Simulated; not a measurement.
Consider LiF in the rock salt structure (space group Fm-3m, No. 225; a = 4.0680 Å). Axes: x, y, z lie along the cube axes.

Computed with PBE (PAW; 420 eV plane waves; scalar-relativistic without spin-orbit coupling).

For the base:

```
Quantity             Value
-------------  -----------
Gap character  direct at Γ
Band gap           8.83 eV
Pressure          0.0 kbar
```

One thing is altered: a pure shear with ε_xy = ε_yx = 0.0029; the atoms relax in the strained cell.

Question: What happens to the gap character?

Answer: The gap character stays direct at Γ.

Question: How does this affect the band gap?

Answer: The band gap falls by 0.015 eV (8.83 eV → 8.81 eV).

Question: What happens to the pressure?

Answer: The pressure (mean of the normal stresses, compression positive) stays 0.0 kbar.

Stability against distortions was not tested. k-point labels follow each cell's own Brillouin zone.
